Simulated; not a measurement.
The starting structures come from a database of crystals and need not be the phases stable at ambient conditions.

 Where the default PAW files enter, the runs use the earlier of the program's two default sets.

```
CELL_PARAMETERS angstrom
      3.89368     0.00000     0.00000
     -1.94684     3.37202     0.00000
      1.94684     1.12401     3.27455
ATOMIC_POSITIONS crystal
  Cd 0.00000 0.00000 0.00000
  S  0.00000 0.50000 0.50000
```

Space group of this cell: R-3m. The cell is strained (lengths along the current scaled by 1.03, ions clamped); by r2SCAN its mean pressure is -4.2 GPa.

Transport runs along the normal of the first two printed cell vectors, the (111) (indices of the unstrained crystal) plane of the conventional cell.

The gap is the functional's own, uncorrected, and κ follows it; spin-orbit coupling is left out. Mid-gap values are interpolated between the computed energies.

Q: Compute, with r2SCAN, the band gap and the smallest decay constant κ at mid-gap.

A: Gap 0.67 eV on a 12×12×12 mesh; κ = 0.133 1/Å, at the zone centre, nearly tied with the midpoint of the zone's edge.
